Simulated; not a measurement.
Take ZnSnP$_{2}$ in the chalcopyrite structure (space group I-42d, No. 122; a = 5.702 Å, c = 11.436 Å) as the base.

(Cell as relaxed with PBE.)

Levels (PAW): PBE (420 eV, no SOC); r2SCAN (500 eV, no spin-orbit coupling).

Each level relaxes its own structure.

```csv
base,PBE,r2SCAN
volume per atom,23.24 Å³,22.60 Å³
lattice parameter a,5.702 Å,5.650 Å
band gap,0.68 eV,1.25 eV
```

Now apply this change: a hydrostatic pressure of 18 GPa.

```json
[
 {"quantity": "shift of the gap caused by the change", "PBE": "+0.30 eV", "r2SCAN": "-0.06 eV"},
 {"quantity": "smallest direct gap", "PBE": "1.00 eV", "r2SCAN": "1.20 eV"},
 {"quantity": "lattice parameter a", "PBE": "5.359 Å", "r2SCAN": "5.338 Å"}
]
```

PBE's shift of the gap caused by the change lies 0.36 eV above r2SCAN's; PBE's smallest direct gap lies 0.20 eV below r2SCAN's; PBE's lattice parameter a lies 0.0218 Å above r2SCAN's (0.4 %). Neither level is exact; r2SCAN is the comparison here, not a measurement.

Load acts through the strain it causes; cell and atoms are relaxed under it. Stability against distortions was not tested. Competing high-pressure phases were not computed.
